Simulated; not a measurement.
Input and output of a self-consistent single point for a (111) slab of Pd (cut from a parent of space group no. 225; 12 atoms in the cell).

Level of theory: RPBE, PAW files made with PBE (plane waves).

```
CELL_PARAMETERS angstrom
      5.57425     0.00000     0.00000
      2.78712     4.82744     0.00000
      0.00000     0.00000    18.52330
ATOMIC_POSITIONS crystal
  Pd 0.71667 0.71667 0.37790
  Pd 0.21667 0.21667 0.37790
  Pd 0.71667 0.21667 0.37790
  Pd 0.21667 0.71667 0.37790
  Pd 0.38333 0.38333 0.50000
  Pd 0.88333 0.88333 0.50000
  Pd 0.38333 0.88333 0.50000
  Pd 0.88333 0.38333 0.50000
  Pd 0.05000 0.05000 0.62210
  Pd 0.55000 0.55000 0.62210
  Pd 0.05000 0.55000 0.62210
  Pd 0.55000 0.05000 0.62210
```

Reference input (self-consistent single point, DFT, PBE, plane waves, PAW files): basis.ecutwfc = 30.9 Ry; kpoints.mp_grid.grid = 7 7 1; hamiltonian.xc = pbe; hamiltonian.pseudopotentials = {kind: paw} (the program's default PAW files); scf.occupations.method = cold; scf.occupations.width = 0.0073 Ry; efield.axis = 3; efield.dipole_correction = true. This run's input differs from it in these lines:

Input:
```diff
@@ -23,3 +23,3 @@
 hamiltonian:
-  xc: pbe
+  xc: rpbe
   pseudopotentials: { paw: { folder: ./paw }, kind: paw }
```

Output, abridged:

```
SCF iter   1: F=—  HF=-83773.638044 eV  |F-HF|=—  |Δ(HF+E_count)|=         —  Δρ=9.17e-2  dr2=5.02e1  ethr=3.10e-3  p=0.000 e·Å  D=3.23e-10 V/Å  ΔV_dip=-0.00 eV  dr2_dipole=4.97e-7  V_vac-E_F(+/−)=2.67/2.67 eV  ⟨swp⟩=6.2  Hψ=3864  notcnv=0  defer=15
all-band conjugate gradients solve this SCF's bands
efield: sawtooth ramp at fractional position 0.9500 (placed from the atoms, in the widest stretch of the axis that holds none …
   [... lines left out ...]
SCF iter  11: F=—  HF=-83763.639791 eV  |F-HF|=—  |Δ(HF+E_count)|=   5.86e-8  S|Δr|=    0.00e0  Δρ=5.68e-6  dr2=2.18e-7  ethr=3.26e-9  p=-0.000 e·Å  D=-1.15e-5 V/Å  ΔV_dip=0.00 eV  dr2_dipole=5.97e-10  V_vac-E_F(+/−)=5.02/5.02 eV  ⟨swp⟩=2.0  Hψ=1342 [...]
SCF iter  12: F=-83763.639791 eV  HF=-83763.639791 eV  |F-HF|=5.92e-8  |Δ(HF+E_count)|=   4.50e-8  S|Δr|=    0.00e0  Δρ=2.13e-6  dr2=6.37e-8  ethr=4.63e-11  p=0.000 e·Å  D=5.13e-6 V/Å  ΔV_dip=-0.00 eV  dr2_dipole=2.34e-8  V_vac-E_F(+/−)=5.02/5.02 eV [...]
SCF 1 converged in 12 iterations: F = -83763.639791 eV  dr2 = 6.37e-8
Stability not checked (fill_not_monotonic)
Free energy (F): -83763.639791 eV
Internal energy: -83763.670702 eV  (E = F + TS)
E sigma→0 (E₀):  -83763.650095 eV
Entropy (-TS):   0.030911 eV (2.576 meV/atom)
Fermi energy:    3.762810 eV
Dipole field:    D = -0.000125 V/Å  (p = -0.000345 e·Å, saw-weighted, corrected)
Work function:   Φ+ = 5.0170 eV   Φ− = 5.0147 eV
Levels:          The Fermi level and band energies are counted from a zero that moves with the ramp; work functions are not
--- Forces (eV/Å), atoms counted from 1 ---
   [... lines left out ...]
  atom   6  Pd     0.00000000    -0.00000000    -0.00052932
  atom   7  Pd    -0.00000000    -0.00000000    -0.00052932
  atom   8  Pd     0.00000000    -0.00000000    -0.00052932
  atom   9  Pd     0.00000000    -0.00000000     0.28800059
  atom  10  Pd    -0.00000000    -0.00000000     0.28800059
  atom  11  Pd    -0.00000000    -0.00000000     0.28800059
  atom  12  Pd    -0.00000000    -0.00000000     0.28800059
```

The run converged in 12 iterations. Against the reference run the largest force goes from 0.090 to 0.288 eV/Å.

The starting cell comes from a database of computed structures (which also holds hypothetical and non-ambient phases and stackings), without a prior relaxation at this level. The slab is cut from that crystal, and its faces are unrelaxed. Its lattice was rescaled in the plane by a random factor within 2.5 % of one. Spin polarisation is off.
